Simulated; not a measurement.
Bond-angle distributions (per cent of the angles at each element, bins of 10°) of a relaxed model of amorphous Si$_{40}$C$_{24}$ at 2.99 g/cm³. Calculation: PBE, scalar-relativistic without spin-orbit coupling (plane waves to 420 eV, PAW).

It comes from a melt-quench run on a machine-learned potential (CHGNet), relaxed afterwards by DFT. The hot cell started wider than the set density and was brought back towards it in steps. It is the lowest in DFT energy of 2 quenches. It is a model cell: composition and starting density were chosen by hand, and all elements were melted together. No dispersion term was used. A short ab initio anneal came between quench and relaxation. Its density started from a set value of 2.99 and ended at 2.99 g/cm³. Cooling (nominally 1100 K/ps over its main leg) ran many orders faster than in experiment, which tends to leave more defects and strain. A cell of this size samples the disorder only roughly. The volume was held where the preparation left it and the shape relaxed, at a PBE pressure of 9.2 GPa. Stress components on the final sampling reach 9.4 GPa. On a 2×2×2 Γ-centred mesh force components of up to 0.35 eV/Å stay, since the relaxation ran on one k-point at (1/4, 1/4, 1/4).

Cut-offs for bonds: Si-Si 2.56 Å, Si-C 2.20 Å, C-C 1.74 Å.

```csv
angle (°),at Si,at C
50-60,2,0
60-70,0,1
70-80,3,1
80-90,6,5
90-100,17,16
100-110,27,30
110-120,21,28
120-130,15,13
130-140,3,2
140-150,4,3
150-160,0,0
160-170,0,0
170-180,0,0
```

They go with these counts of neighbours within the cut-offs, cation contacts included: Si mean 4.0, most often 4; C mean 4.0, most often 4.
